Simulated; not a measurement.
# TlBr, element substitutions

The parent structure is TlBr in the CsCl type structure (space group Pm-3m, No. 221; a = 3.915 Å).

Each row replaces one element on all its sites; cell and atoms are relaxed.

The values are results of Kohn–Sham DFT with the PBEsol functional, run with PAW and 420 eV plane waves, no spin-orbit coupling, earlier PAW set, not measurements.

| variant | band gap | volume per atom |
|---|---|---|
| base | 1.59 eV | 29.99 Å³ |
| Br → F | 1.10 eV | 18.41 Å³ |
| Tl → Au | zero | 21.02 Å³ |
| Tl → Lu | zero | 21.16 Å³ |
| Br → Cl | 1.80 eV | 26.77 Å³ |

With Tl present, leaving out spin-orbit coupling can change the band edges. No phonon test of stability was made. As relaxed here, TlF, AuBr and LuBr are hypothetical phases, not in the database extracts checked. No Hubbard U is applied, and correlation can decide whether such a compound is a metal. All final runs are without spin polarisation.
